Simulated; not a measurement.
# Input and output of a self-consistent single point for Ni₃Fe (Pm-3m, 4 atoms in the cell) (unnamed code)

Level of theory: PBE (plane waves, PAW; the unnamed code).

This input was run:

Unnamed-code input:
```yaml
# Ni3Fe
crystal:
  lattice:
    - [3.539350, 0.000000, 0.000000]
    - [0.000000, 3.539350, 0.000000]
    - [0.000000, 0.000000, 3.539350]
  atoms:
    - { symbol: Fe, position: [0.000000, 0.000000, 0.000000], spin: 3.0 }
    - { symbol: Ni, position: [0.000000, 0.500000, 0.500000], spin: 0.5 }
    - { symbol: Ni, position: [0.500000, 0.000000, 0.500000], spin: 0.5 }
    - { symbol: Ni, position: [0.500000, 0.500000, 0.000000], spin: 0.5 }
basis:
  ecutwfc: 420.0 eV
kpoints:
  mp_grid: { grid: [9, 9, 9] }
hamiltonian:
  xc: pbe
  pseudopotentials: { kind: paw }
magnetization:
  spin_polarized: true
scf:
  occupations: { method: gaussian, width: 0.1 eV }
output:
  forces: true
  eigenvalues: true
  stress: true
```

Output, abridged:

```
WARN dft: RAYON_NUM_THREADS=1 ignored (pool sized by the plan → 1); use --threads N
Pseudopotentials: kind: paw
Pseudopotential: Fe, paw, valence charge 16
Pseudopotential: Ni, paw, valence charge 18
Crystal: 4 atoms, lattice volume = 44.337 Å³
Basis set: ecut = 420 eV, 847 PW (Γ), exchange–correlation on 48×48×48 points (8 copies of the dense FFT grid, shifted against one another)
Bands: 45, of which v1, the nominal top of the filled ones, is band 35 counted from 1 (34 counted from 0)
Symmetry: 48 space group operations
Space group: Pm-3m (ITA 221), of the structure as read, at distance tolerance 3.5e-5 Å
Magnetic group: BNS 221.92 (UNI 1594), of the structure as read, at distance tolerance 3.5e-5 Å
k-points: 35 of 729
Initial density: superposition of atomic densities (chi_scale 0.1, normalization cell)
Starting moments: Σ|m| = 4.5 μB on 4 of 4 sites
Initial wavefunctions: pseudopotential atomic-orbital guess
Eigensolver: davidson
Functional: x = pbe(κ = 0.804, μ = 0.2195149727645171), c = pbe(β = 0.06672455060314922)
SCF iter   1: F=—  HF=-21997.758966 eV  |F-HF|=—  |Δ(HF+E_count)|=         —  Δρ=1.12e-1 (↑3.58e-2 ↓1.12e-1)  dr2=2.65e0  dr2_m=1.83e0  M=5.427 μB ∫|m|=5.655 μB  β_m=0.30  ethr=3.10e-3  ⟨swp⟩=5.3  Hψ=9834  notcnv=0  defer=30
Mixer restart at iter 1: flushing history
all-band conjugate gradients solve this SCF's bands
preconditioner: auto → Kerker (q_TF=auto, 2.944 Å⁻¹)
spin=Collinear: Kerker preconditioning applied to the charge; magnetization (m = ρ↑ − ρ↓) channel mixes plain (no charge-response kernel on spin).
SCF iter   2: F=—  HF=-21997.143599 eV  |F-HF|=—  |Δ(HF+E_count)|=   6.15e-1  Δρ=4.76e-2 (↑4.76e-2 ↓4.59e-2)  dr2=4.47e-1  dr2_m=7.47e-1  M=5.330 μB ∫|m|=5.611 μB  β_m=0.40  ethr=3.10e-3  ⟨swp⟩=2.4  Hψ=5071  notcnv=0  defer=225
SCF iter   3: F=—  HF=-21998.680420 eV  |F-HF|=—  |Δ(HF+E_count)|=    1.54e0  Δρ=2.66e-2 (↑2.66e-2 ↓1.72e-2)  dr2=1.00e-1  dr2_m=1.69e-1  M=5.174 μB ∫|m|=5.537 μB  β_m=0.58  ethr=6.38e-4  ⟨swp⟩=2.3  Hψ=4800  notcnv=0  defer=226
SCF iter   4: F=—  HF=-21999.810765 eV  |F-HF|=—  |Δ(HF+E_count)|=    1.13e0  Δρ=2.46e-2 (↑1.52e-2 ↓2.46e-2)  dr2=4.94e-1  dr2_m=1.58e-2  M=4.933 μB ∫|m|=5.379 μB  β_m=0.57  ethr=1.43e-4  ⟨swp⟩=2.4  Hψ=5753  notcnv=0  defer=228
SCF iter   5: F=—  HF=-21999.947300 eV  |F-HF|=—  |Δ(HF+E_count)|=   1.37e-1  Δρ=1.32e-2 (↑9.71e-3 ↓1.32e-2)  dr2=1.54e-1  dr2_m=5.08e-3  M=4.890 μB ∫|m|=5.358 μB  β_m=0.68  ethr=1.43e-4  ⟨swp⟩=2.1  Hψ=4853  notcnv=0  defer=228
SCF iter   6: F=—  HF=-22000.002210 eV  |F-HF|=—  |Δ(HF+E_count)|=   5.49e-2  Δρ=2.47e-3 (↑1.63e-3 ↓2.47e-3)  dr2=3.68e-3  dr2_m=5.46e-4  M=4.831 μB ∫|m|=5.319 μB  β_m=0.84  ethr=1.43e-4  ⟨swp⟩=2.0  Hψ=5208  notcnv=0  defer=221
SCF iter   7: F=—  HF=-22000.005779 eV  |F-HF|=—  |Δ(HF+E_count)|=   3.57e-3  Δρ=1.30e-3 (↑6.62e-4 ↓1.30e-3)  dr2=9.28e-4  dr2_m=2.15e-4  M=4.830 μB ∫|m|=5.325 μB  β_m=0.88  ethr=5.26e-6  ⟨swp⟩=2.0  Hψ=5573  notcnv=0  defer=213
SCF iter   8: F=—  HF=-22000.005903 eV  |F-HF|=—  |Δ(HF+E_count)|=   1.24e-4  Δρ=7.97e-4 (↑3.53e-4 ↓7.97e-4)  dr2=2.99e-4  dr2_m=3.23e-5  M=4.824 μB ∫|m|=5.322 μB  β_m=0.94  ethr=1.33e-6  ⟨swp⟩=2.1  Hψ=4470  notcnv=0  defer=213
SCF iter   9: F=—  HF=-22000.005982 eV  |F-HF|=—  |Δ(HF+E_count)|=   7.91e-5  Δρ=2.87e-4 (↑1.10e-4 ↓2.87e-4)  dr2=4.18e-5  dr2_m=6.21e-6  M=4.820 μB ∫|m|=5.319 μB  β_m=0.97  ethr=4.28e-7  ⟨swp⟩=2.0  Hψ=4152  notcnv=0  defer=213
SCF iter  10: F=—  HF=-22000.005985 eV  |F-HF|=—  |Δ(HF+E_count)|=   3.11e-6  Δρ=8.18e-5 (↑3.52e-5 ↓8.18e-5)  dr2=4.43e-6  dr2_m=3.15e-7  M=4.820 μB ∫|m|=5.319 μB  β_m=0.98  ethr=5.97e-8  ⟨swp⟩=1.7  Hψ=4021  notcnv=0  defer=213
SCF iter  11: F=—  HF=-22000.005985 eV  |F-HF|=—  |Δ(HF+E_count)|=   1.71e-7  Δρ=1.94e-5 (↑1.94e-5 ↓1.94e-5)  dr2=3.63e-7  dr2_m=6.56e-9  M=4.820 μB ∫|m|=5.319 μB  β_m=0.98  ethr=6.34e-9  ⟨swp⟩=1.1  Hψ=3159  notcnv=0  defer=213
SCF iter  12: F=—  HF=-22000.005985 eV  |F-HF|=—  |Δ(HF+E_count)|=   2.48e-8  Δρ=2.80e-5 (↑9.27e-6 ↓2.80e-5)  dr2=3.75e-7  dr2_m=4.14e-8  M=4.820 μB ∫|m|=5.319 μB  β_m=0.98  ethr=5.18e-10  ⟨swp⟩=2.3  Hψ=5321  notcnv=0  defer=213
SCF iter  13: F=—  HF=-22000.005985 eV  |F-HF|=—  |Δ(HF+E_count)|=   4.45e-8  Δρ=4.64e-6 (↑2.21e-6 ↓4.64e-6)  dr2=1.39e-8  dr2_m=1.22e-9  M=4.820 μB ∫|m|=5.319 μB  β_m=0.99  ethr=5.18e-10  ⟨swp⟩=2.0  Hψ=4199  notcnv=0  defer=213
SCF iter  14: F=-22000.005985 eV  HF=-22000.005985 eV  |F-HF|=1.75e-8  |Δ(HF+E_count)|=   1.33e-9  Δρ=5.04e-6 (↑1.45e-6 ↓5.04e-6)  dr2=1.75e-8  dr2_m=1.58e-9  M=4.820 μB ∫|m|=5.319 μB  ethr=1.99e-11  ⟨swp⟩=7.3  Hψ=12725  notcnv=0
SCF 1 converged in 14 iterations: F = -22000.005985 eV  dr2 = 1.75e-8
SCF converged after 14 iterations
Magnetization: 4.8203 μB (37.4102 up, 32.5898 down)
Absolute magnetization: 5.3216 μB (∫|ρ↑−ρ↓|, with the PAW one-centre terms)
Spin contamination: 0.1074 ħ² per cell (⟨S²⟩ above its minimum at these occupations)
Per-site moments (μB) at R_I (Å): [(2.911002361689831, 1.0323630842219507), (0.6882926504927533, 1.0323630842219507), (0.6882926504927536, 1.0323630842219507), (0.6882926504927532, 1.0323630842219507)]
Free energy (F): -22000.005985 eV
Harris-Foulkes:  -22000.005985 eV  (|F-HF|=1.75e-8)
Internal energy: -21999.986703 eV  (E = F + TS)
E sigma→0 (E₀):  -21999.996344 eV
Entropy (-TS):   -0.019282 eV (-4.821 meV/atom)
Fermi energy:    18.385666 eV
--- Per-component energies (eV) ---
  E_band       = -1075.236625
  E_kinetic    = 1194.567762
  E_local      = -12466.059267  (includes V_loc(G=0)·N_el)
  E_nonlocal   = 2126.045197
  E_hartree    = 5211.937572
  E_xc         = -372.079559
  E_vxc        = -479.560962  (∫ρ·V_xc dr)
  E_paw        = -6255.523411  (= ΣΔE_a)
  E_vpaw       = -1874.109343  (= ΣTr[D̂ρ^β])
  E_aug_tail   = 0.002165  (compensation charges beyond the density's cutoff)
  E_ewald      = -11438.877160
  E_smearing   = -0.019282  (= −TS)
  E_closure    = 0.000000  (closes the sum)
  Σ components = -22000.005985   (vs F -22000.005985, Δ=0.00e0)
--- Forces (eV/Å), atoms counted from 1 ---
  atom   1  Fe    -0.00000000     0.00000000     0.00000000
   [... zero for the other atoms too ...]
  max |Σ_I F_I| component: 2.07e-28 eV/Å
--- Stress (GPa, compression-positive) ---
        0.899684       0.000000       0.000000
        0.000000       0.899684       0.000000
        0.000000       0.000000       0.899684
  P = ⅓ Tr σ = 0.8997 GPa (8.997 kbar)
  The stress holds the Pulay correction. Without it, at fixed plane waves, as pw.x and ABINIT print it: P = 0.8311 GPa
--- Band table (eV; the first three rows and the last of 70) ---
  k-point 0 ↑: bands = ["-85.4068", "-85.3760", "-85.3760", "-70.7954", "-45.8400", "-45.8400", "-45.8400", "-45.7711", "-45.7711", "-45.7711", "-45.6945", "-45.6945", "-45.6945", "-36.8234", "-36.8234", "-36.8234", "9.1648", "13.0147", "13.0147", [...]
  k-point 1 ↑: bands = ["-85.4060", "-85.3768", "-85.3760", "-70.7954", "-45.8376", "-45.8376", "-45.8362", "-45.7717", "-45.7717", "-45.7712", "-45.6986", "-45.6962", "-45.6962", "-36.8241", "-36.8235", "-36.8235", "9.3252", "13.0645", "13.0908", [...]
  k-point 2 ↑: bands = ["-85.4036", "-85.3791", "-85.3760", "-70.7954", "-45.8311", "-45.8311", "-45.8256", "-45.7737", "-45.7737", "-45.7716", "-45.7099", "-45.7006", "-45.7006", "-36.8258", "-36.8237", "-36.8237", "9.7972", "13.1479", "13.2971", [...]
  k-point 34 ↓: bands = ["-84.4888", "-84.4879", "-84.4879", "-67.4207", "-44.9957", "-44.9664", "-44.9662", "-44.9662", "-44.8475", "-44.8475", "-44.8469", "-44.8195", "-44.8195", "-33.5304", "-33.5302", "-33.5302", "13.7766", "13.9245", "13.9245", [...]
```

The run converged in 14 iterations.

The starting cell has typed, rounded lattice constants, without a prior relaxation at this level. Its lattice was rescaled by up to half a per cent. The magnetic order is the one reached from the typed start; others were not searched systematically. The unnamed code's pressure includes its estimate of the finite-basis (Pulay) stress.
